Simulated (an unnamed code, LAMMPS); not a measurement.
Si well of 9 atomic layers along [001] in random Si0.7Ge0.3, interfaces sharp

Cell 16.67 × 16.67 × 49.69 Å, Si499Ge149, 648 atoms. Prepared with Tersoff's 1989 multicomponent potential (SiCGe.tersoff) run with LAMMPS: minimisation. 

The cell was held fixed throughout; the classical minimum in it is under tension, at a pressure of -3.0 GPa. That structure was relaxed on for 2 steps with PBE, support functions at accuracy medium on the grid of 370 eV run with the unnamed code. Basis: localised support functions (accuracy medium) on a full density matrix. k-points: zone centre alone; occupations: Fermi-Dirac, 0.010 eV; spin polarisation not allowed. Spin-orbit coupling is left out.

**Question.** What does DFT change in the classical structure?

**Answer.** The energy falls by 0.3 meV an atom over 2 steps; atoms move by 0.011 Å root mean square, 0.03 Å at most. Forces above 0.02 eV/Å remain on some atoms, so this is a partial relaxation and not the full shift to the PBE minimum.
```tsv
quantity	classical minimum	after DFT steps
4-fold atoms (%)	100.0	100.0
spread of bond angles (°)	0.9	1.1
```
